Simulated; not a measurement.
## A computed series for MgO: response to strain

The parent structure is MgO in the rock salt structure (space group Fm-3m, No. 225; a = 4.204 Å). Axes: x, y, z lie along the cube axes.

Strains are applied to the cell and any free atomic positions relax; under biaxial strain the out-of-plane vector relaxes too.

All numbers come from r2SCAN, PAW, 500 eV (no spin-orbit coupling).

```json
[
 {"change": "base", "band gap": "5.68 eV", "electron mass": "0.36 mₑ (at Γ)", "shortest interatomic distance": "210.2 pm"},
 {"change": "biaxial strain −3.04 %, plane normal [111], relaxed out of plane", "band gap": "6.08 eV", "electron mass": "0.36 mₑ out of plane, 0.39 mₑ in plane (at Γ)", "shortest interatomic distance": "206.7 pm"},
 {"change": "biaxial strain −0.14 %, plane normal [111], relaxed out of plane", "band gap": "5.70 eV", "electron mass": "0.36 mₑ (at Γ)", "shortest interatomic distance": "210.1 pm"},
 {"change": "isotropic strain −0.63 %", "band gap": "5.88 eV", "electron mass": "0.37 mₑ (at Γ)", "shortest interatomic distance": "208.9 pm"},
 {"change": "isotropic strain +2.68 %", "band gap": "4.91 eV", "electron mass": "0.34 mₑ (at Γ)", "shortest interatomic distance": "215.9 pm"},
 {"change": "uniaxial strain ε_xx = −5.34 %", "band gap": "6.19 eV", "electron mass": "0.42 mₑ along x, 0.36 mₑ across (at Γ)", "shortest interatomic distance": "199.0 pm"},
 {"change": "uniaxial strain ε_xx = +4.97 %", "band gap": "5.13 eV", "electron mass": "0.33 mₑ along x, 0.36 mₑ across (at Γ)", "shortest interatomic distance": "210.2 pm"},
 {"change": "uniaxial strain ε_yy = −0.16 %", "band gap": "5.70 eV", "electron mass": "0.36 mₑ (at Γ)", "shortest interatomic distance": "209.9 pm"},
 {"change": "uniaxial strain ε_zz = +2.37 %", "band gap": "5.41 eV", "electron mass": "0.35 mₑ along z, 0.36 mₑ across (at Γ)", "shortest interatomic distance": "210.2 pm"},
 {"change": "uniaxial strain ε_zz = +2.59 %", "band gap": "5.39 eV", "electron mass": "0.34 mₑ along z, 0.36 mₑ across (at Γ)", "shortest interatomic distance": "210.2 pm"}
]
```

Masses are band curvatures over ±0.01 Å⁻¹ around the edge. No phonon test of stability was made.
